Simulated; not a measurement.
Functionals compared on the (100) surface of rock-salt TaC, W on all Ta sites of the top plane (bottom of the slab: a bare face, its two planes held), in the program (plane waves, PAW). The structure was relaxed with PBE; the other rows are single points on it. Cutoff 420 eV (500 eV for r2SCAN).

Model: 12-atom slab, 11.1 Å thick at the start, 12x12x1 mesh, Fermi-Dirac 0.1 eV, dipole correction, 4 atoms held, the rest relaxed; held to the start's symmetry, so lower structures may exist; no spin, no spin-orbit, no U. In PBE it is, or lies within 0.01 eV a 1x1 cell of, the lowest of the 2 structures of its composition computed so far; larger cells were not tried. These notes are the PBE run's.

```tsv
functional	work function of the top face (eV)	rough cost of the single point
PBE	4.27	–
RPBE	4.10	about 23 core-seconds (a rough figure)
r2SCAN	[?]	around 50 core-seconds (rough)
```

Task: Some entries are withheld; supply them.

Result: 
- r2SCAN, work function of the top face (eV): 4.23

The program is an electronic-structure code.
